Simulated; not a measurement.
PbTiO3: pressure series

Take PbTiO$_{3}$ (space group P4mm, No. 99) as the base.

```cif
data_O3PbTi
_chemical_formula_sum 'Ti1 Pb1 O3'
_space_group_name_H-M_alt 'P 1'
_space_group_IT_number 1
_cell_length_a 3.86044
_cell_length_b 3.86044
_cell_length_c 4.26010
_cell_angle_alpha 90.000
_cell_angle_beta 90.000
_cell_angle_gamma 90.000
loop_
_space_group_symop_operation_xyz
  'x, y, z'
loop_
_atom_site_label
_atom_site_type_symbol
_atom_site_fract_x
_atom_site_fract_y
_atom_site_fract_z
_atom_site_occupancy
Ti1 Ti 0.50000 0.50000 0.46587 1
Pb1 Pb 0.00000 0.00000 0.00599 1
O1 O 0.50000 0.50000 0.87936 1
O2 O 0.50000 0.00000 0.37739 1
O3 O 0.00000 0.50000 0.37739 1
```

Cell and atoms are relaxed at each pressure.

All numbers come from PBEsol, PAW, 420 eV (no spin-orbit coupling).

Candidates:
(a) pressure 9 GPa
(b) pressure 60 GPa
(c) pressure 30 GPa
(d) pressure 1.8 GPa

Base values:

```
Item        Value
--------  -------
Band gap  1.70 eV
```

Task: Order them by band gap, lowest first.

Result: (b) pressure 60 GPa (1.05 eV), (c) pressure 30 GPa (1.32 eV), (a) pressure 9 GPa (1.53 eV), (d) pressure 1.8 GPa (1.63 eV)

With Pb present, leaving out spin-orbit coupling can change the band edges. Load acts through the strain it causes; cell and atoms are relaxed under it. Stability against distortions was not tested. Competing high-pressure phases were not computed. All final runs are without spin polarisation.
